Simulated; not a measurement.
**A computed series for SnTe: response to strain**

Start from SnTe in the rock salt structure (space group Fm-3m, No. 225; a = 6.370 Å). Axes: x, y, z lie along the cube axes.

Strains are applied to the cell, and under biaxial strain the out-of-plane vector relaxes. Symmetry holds Sn and Te on inversion centres, so the polar off-centre shift that SnTe shows at low temperature is left out.

Method: r2SCAN, PAW, 500 eV (spin-orbit coupling left out).

Candidates:
(a) biaxial strain +2.50 %, plane normal [111], relaxed out of plane
(b) biaxial strain +2.08 %, plane normal [111], relaxed out of plane
(c) biaxial strain +1.25 %, plane normal [111], relaxed out of plane

Notes on the quantities. energy relative to the base: free energy F.

Roughly how far does each strain raise the energy relative to the base, in meV/atom? List them highest first.

(a) biaxial strain +2.50 %, plane normal [111], relaxed out of plane (+8.5 meV/atom), (b) biaxial strain +2.08 %, plane normal [111], relaxed out of plane (+5.9 meV/atom), (c) biaxial strain +1.25 %, plane normal [111], relaxed out of plane (+2.2 meV/atom)

No phonon test of stability was made. The final runs are not spin-polarised.
